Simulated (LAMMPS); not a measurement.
Molecular dynamics of LiCl (rock salt) with 25 % of Li sites K, 1000 atoms, at 660 K and 0 GPa, heated as the crystal.

Computed with classical MD, pair style eim, file ffield.eim, run in LAMMPS.

Give number structure factor against q (1/Å) as the simulation yields it, from pair distances up to 10 Å. This short range makes any sharp Bragg peaks broad and low.

State found: distorted solid, with atoms shifted on average by 0.40 to 0.45 Å from their starting sites; no diffusion seen in 30 ps.
```
q (1/Å)  number structure factor
-------  -----------------------
0.6800                     0.130
0.8800                     0.074
1.080                      0.068
1.280                      0.099
1.480                      0.124
1.680                      0.268
1.880                      0.705
2.080                       1.25
2.280                       1.44
2.480                       1.15
2.680                      0.872
2.880                      0.964
3.080                       1.23
3.280                       1.31
3.480                       1.16
3.680                       1.01
3.880                      0.921
4.080                      0.847
4.280                      0.789
4.480                      0.793
4.680                      0.867
4.880                      0.976
5.080                       1.09
5.280                       1.17
5.480                       1.19
5.680                       1.14
5.880                       1.05
6.080                      0.953
6.280                      0.907
6.480                      0.912
6.680                      0.942
6.880                      0.965
7.080                      0.976
7.280                      0.984
7.480                      0.998
7.680                       1.01
7.880                       1.03
8.080                       1.04
8.280                       1.05
8.480                       1.05
8.680                       1.04
8.880                       1.01
9.080                      0.967
9.280                      0.931
9.480                      0.919
9.680                      0.936
9.880                      0.972
10.08                       1.01
10.28                       1.04
10.48                       1.06
10.68                       1.07
10.88                       1.05
11.08                       1.02
11.28                      0.984
11.48                      0.960
11.68                      0.950
11.88                      0.952
```

Caution: the random arrangement on this lattice is imposed, and need not be a phase that exists in equilibrium.
